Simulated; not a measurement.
CsCl-type ZrRu was calculated with r²SCAN (PAW).

Numerical settings: plane-wave cutoff 560 eV, 18×18×18 k mesh, Fermi–Dirac smearing 0.05 eV, no spin polarisation, scalar-relativistic PAW data made under PBE.

Cell (relaxed at this level):

```
RuZr
1.0
    3.25995     0.00000     0.00000
    0.00000     3.25995     0.00000
    0.00000     0.00000     3.25995
Zr Ru
1 1
Cartesian
  1.62998   1.62998   1.62998
  0.00000   0.00000   0.00000
```

**Question.** Estimate the bulk modulus that the calculation returns.

**Answer.** 
bulk modulus: 192 GPa

The run finds no gap.

Note: the bulk modulus is −V dP/dV from two relaxed cells at ±2 % in volume.

Computed values are for the static lattice.

The result took very roughly 2.2 core-minutes.
